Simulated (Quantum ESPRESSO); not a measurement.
## Quantum ESPRESSO run on ZnS (P6_3mc, 20 atoms in the cell): self-consistent single point

Computed with PBE, GBRV 1.5 ultrasoft (PBE) pseudopotentials (plane waves; Quantum ESPRESSO 7.5).

The input file:

```fortran
&CONTROL
   calculation = 'scf'
   prefix = 'run'
   outdir = './work'
   pseudo_dir = './'
   tprnfor = .true.
   tstress = .true.
/
&SYSTEM
   ibrav = 4
   A = 3.73193528
   C = 30.52578000
   nat = 20
   ntyp = 2
   ecutwfc = 50
   ecutrho = 250
   occupations = 'fixed'
   nbnd = 136
/
&ELECTRONS
   conv_thr = 1.0d-10
   mixing_beta = 0.4
/
ATOMIC_SPECIES
Zn    65.3800  zn_pbe_v1.uspp.F.UPF
S     32.0600  s_pbe_v1.4.uspp.F.UPF
ATOMIC_POSITIONS {crystal}
Zn    0.66666667    0.33333333    0.20000000
Zn    0.33333333    0.66666667    0.70000000
Zn    0.00000000    0.00000000    0.80000000
Zn    0.00000000    0.00000000    0.30000000
Zn    0.66666667    0.33333333    0.90000000
Zn    0.33333333    0.66666667    0.40000000
Zn    0.33333333    0.66666667    0.10010000
Zn    0.66666667    0.33333333    0.60010000
Zn    0.00000000    0.00000000    0.00010000
Zn    0.00000000    0.00000000    0.50010000
S     0.66666667    0.33333333    0.27490000
S     0.33333333    0.66666667    0.77490000
S     0.00000000    0.00000000    0.07500000
S     0.00000000    0.00000000    0.57500000
S     0.66666667    0.33333333    0.67500000
S     0.33333333    0.66666667    0.17500000
S     0.00000000    0.00000000    0.87490000
S     0.00000000    0.00000000    0.37490000
S     0.33333333    0.66666667    0.47510000
S     0.66666667    0.33333333    0.97510000
K_POINTS {automatic}
4 4 1  0 0 0
```

Output, abridged:

```
     G-vector sticks info
     --------------------
     sticks:   dense  smooth     PW     G-vecs:    dense   smooth      PW
     Sum         847     673    199               165873   118531   18433

     bravais-lattice index     =            4
     lattice parameter (alat)  =       7.0523  a.u.
     unit-cell volume          =    2484.6328 (a.u.)^3
     number of atoms/cell      =           20
     number of atomic types    =            2
     number of electrons       =       260.00
     number of Kohn-Sham states=          136
     kinetic-energy cutoff     =      50.0000  Ry
     charge density cutoff     =     250.0000  Ry
     scf convergence threshold =      1.0E-10
     mixing beta               =       0.4000
     number of iterations used =            8  plain     mixing
     Exchange-correlation=  SLA  PW   PBX  PBC
                           (   1   4   3   4   0   0   0)

     crystal axes: (cart. coord. in units of alat)
               a(1) = (   1.000000   0.000000   0.000000 )
               a(2) = (  -0.500000   0.866025   0.000000 )
               a(3) = (   0.000000   0.000000   8.179611 )

     reciprocal axes: (cart. coord. in units 2 pi/alat)
               b(1) = (  1.000000  0.577350 -0.000000 )
               b(2) = (  0.000000  1.154701  0.000000 )
               b(3) = (  0.000000 -0.000000  0.122255 )

     ./zn_pbe_v1.uspp.F.UPF
     Pseudo is Ultrasoft, Zval = 20.0
     Using radial grid of  943 points,  6 beta functions with:
     Q(r) pseudized with  8 coefficients,  rinner =    1.100   1.100   1.100
                                                       1.100   1.100

     ./s_pbe_v1.4.uspp.F.UPF
     Pseudo is Ultrasoft + core correction, Zval =  6.0
     Using radial grid of  907 points,  6 beta functions with:
     Q(r) pseudized with  8 coefficients,  rinner =    1.300   1.300   1.300
                                                       1.300   1.300

   [... lines left out ...]
        13        S      tau(  13) = (   0.0000000   0.0000000   0.6134708  )
        14        S      tau(  14) = (   0.0000000   0.0000000   4.7032765  )
        15        S      tau(  15) = (   0.5000000   0.2886751   5.5212376  )
        16        S      tau(  16) = (  -0.0000000   0.5773503   1.4314320  )
        17        S      tau(  17) = (   0.0000000   0.0000000   7.1563419  )
        18        S      tau(  18) = (   0.0000000   0.0000000   3.0665363  )
        19        S      tau(  19) = (  -0.0000000   0.5773503   3.8861333  )
        20        S      tau(  20) = (   0.5000000   0.2886751   7.9759390  )

     number of k points=     4
                       cart. coord. in units 2pi/alat
        k(    1) = (   0.0000000   0.0000000   0.0000000), wk =   0.1250000
        k(    2) = (   0.0000000   0.2886751   0.0000000), wk =   0.7500000
        k(    3) = (   0.0000000  -0.5773503   0.0000000), wk =   0.3750000
        k(    4) = (   0.2500000   0.4330127   0.0000000), wk =   0.7500000

     Dense  grid:   165873 G-vectors     FFT dimensions: (  36,  36, 300)

     Smooth grid:   118531 G-vectors     FFT dimensions: (  32,  32, 270)

     Initial potential from superposition of free atoms

     starting charge     259.9982, renormalised to     260.0000
     Self-consistent Calculation

     iteration #  1     ecut=    50.00 Ry     beta= 0.40
     Davidson diagonalization with overlap
     ethr =  1.00E-02,  avg # of iterations =  3.0

     Threshold (ethr) on eigenvalues was too large:
     Diagonalizing with lowered threshold

     Davidson diagonalization with overlap
     ethr =  4.13E-04,  avg # of iterations =  2.8

     total energy              =   -4857.41695576 Ry
     estimated scf accuracy    <       1.07839377 Ry

     iteration #  2     ecut=    50.00 Ry     beta= 0.40
     Davidson diagonalization with overlap
     ethr =  4.15E-04,  avg # of iterations =  5.0

     total energy              =   -4857.62761545 Ry
     estimated scf accuracy    <       0.12218867 Ry

     iteration #  3     ecut=    50.00 Ry     beta= 0.40
     Davidson diagonalization with overlap
     ethr =  4.70E-05,  avg # of iterations =  7.8

     total energy              =   -4857.64017811 Ry
     estimated scf accuracy    <       0.02054744 Ry

   [... 9 blocks of this kind left out ...]

     iteration # 13     ecut=    50.00 Ry     beta= 0.40
     Davidson diagonalization with overlap
     ethr =  1.23E-12,  avg # of iterations =  2.0

     total energy              =   -4857.64153542 Ry
     estimated scf accuracy    <          3.7E-10 Ry

     iteration # 14     ecut=    50.00 Ry     beta= 0.40
     Davidson diagonalization with overlap
     ethr =  1.43E-13,  avg # of iterations =  3.2
     End of self-consistent calculation

          k = 0.0000 0.0000 0.0000 ( 14751 PWs)   bands (ev):

  -117.3315-117.3315-117.3288-117.3287-117.3277-117.3277-117.3188-117.3188
  -117.3121-117.3121 -71.5000 -71.5000 -71.5000 -71.5000 -71.5000 -71.4999
   -71.4986 -71.4986 -71.4974 -71.4973 -71.4966 -71.4966 -71.4966 -71.4966
   -71.4956 -71.4956 -71.4956 -71.4956 -71.4886 -71.4885 -71.4868 -71.4868
   -71.4868 -71.4868 -71.4821 -71.4820 -71.4802 -71.4802 -71.4802 -71.4802
    -5.8921  -5.8109  -5.8024  -5.5736  -5.5665  -5.2499  -5.2419  -4.9552
    -4.9455  -4.8275   1.1108   1.1137   1.1206   1.1235   1.1263   1.1263
     1.1312   1.1335   1.1335   1.1497   1.1497   1.1713   1.1713   1.1836
     1.1836   1.1897   1.2000   1.2098   1.2098   1.2225   1.2225   1.2386
     1.2386   1.2495   1.2495   1.2539   1.2539   1.4281   1.4367   1.6911
     1.6911   1.6913   1.6913   1.7031   1.7031   1.7041   1.7041   1.7122
     1.7122   1.7142   1.7142   1.7241   1.7241   1.7304   1.7304   1.7475
     1.7475   1.7506   1.7506   1.8864   2.0291   2.8383   2.8475   4.0539
     4.0620   5.4836   5.4979   6.7935   6.7935   6.8715   6.8715   6.8795
     6.8795   6.9190   6.9411   7.0946   7.0946   7.1027   7.1027   7.3952
     7.3952   7.3977   7.3977   7.6589   7.6589   7.6655   7.6656   7.7463
     7.7716   7.7716  10.1891  10.7745  10.8345  11.1360  11.1614  11.2687

          k = 0.0000 0.2887 0.0000 ( 14802 PWs)   bands (ev):

  -117.3315-117.3315-117.3287-117.3287-117.3277-117.3277-117.3188-117.3188
  -117.3121-117.3121 -71.5002 -71.5002 -71.5001 -71.5001 -71.4999 -71.4999
   -71.4986 -71.4986 -71.4973 -71.4973 -71.4968 -71.4968 -71.4967 -71.4966
   -71.4958 -71.4958 -71.4957 -71.4957 -71.4885 -71.4885 -71.4869 -71.4869
   -71.4868 -71.4868 -71.4820 -71.4820 -71.4804 -71.4803 -71.4802 -71.4802
    -5.4559  -5.3885  -5.3800  -5.1923  -5.1846  -4.9316  -4.9241  -4.7038
    -4.6942  -4.6067   1.0451   1.0518   1.0870   1.1029   1.1364   1.1654
     1.1846   1.1991   1.2027   1.2137   1.2170   1.2272   1.2288   1.2382
     1.2460   1.2558   1.2625   1.2657   1.2734   1.3066   1.3169   1.3297
   [... lines left out ...]
     highest occupied, lowest unoccupied level (ev):     7.7716   10.1891
!    total energy              =   -4857.64153542 Ry
   [... lines left out ...]
     atom    8 type  1   force =     0.00000000    0.00000000    0.00013079
     atom    9 type  1   force =     0.00000000   -0.00000000    0.00124732
     atom   10 type  1   force =     0.00000000   -0.00000000    0.00124732
     atom   11 type  2   force =     0.00000000    0.00000000   -0.00001782
     atom   12 type  2   force =     0.00000000    0.00000000   -0.00001782
     atom   13 type  2   force =    -0.00000000   -0.00000000   -0.00022424
     atom   14 type  2   force =     0.00000000    0.00000000   -0.00022424
     atom   15 type  2   force =     0.00000000    0.00000000   -0.00069741
     atom   16 type  2   force =     0.00000000    0.00000000   -0.00069741
     atom   17 type  2   force =     0.00000000    0.00000000   -0.00114680
     atom   18 type  2   force =    -0.00000000   -0.00000000   -0.00114680
     atom   19 type  2   force =     0.00000000    0.00000000   -0.00151368
     atom   20 type  2   force =    -0.00000000   -0.00000000   -0.00151368

     Total force =     0.004064     Total SCF correction =     0.000028

          total   stress  (Ry/bohr**3)                   (kbar)     P=       77.39
   0.00053919  -0.00000000  -0.00000000           79.32       -0.00       -0.00
  -0.00000000   0.00053919  -0.00000000           -0.00       79.32       -0.00
  -0.00000000  -0.00000000   0.00049989           -0.00       -0.00       73.54

   JOB DONE.
```

The run converged in 14 iterations.

The starting cell comes from a database of computed structures (which also holds hypothetical and non-ambient phases and stackings), without a prior relaxation at this level. Its lattice was rescaled by a random factor within 2.5 % of one. With a pressure of about 8 GPa the cell is away from its equilibrium volume at this level.

Cost on one core of a shared machine: roughly 5 min.
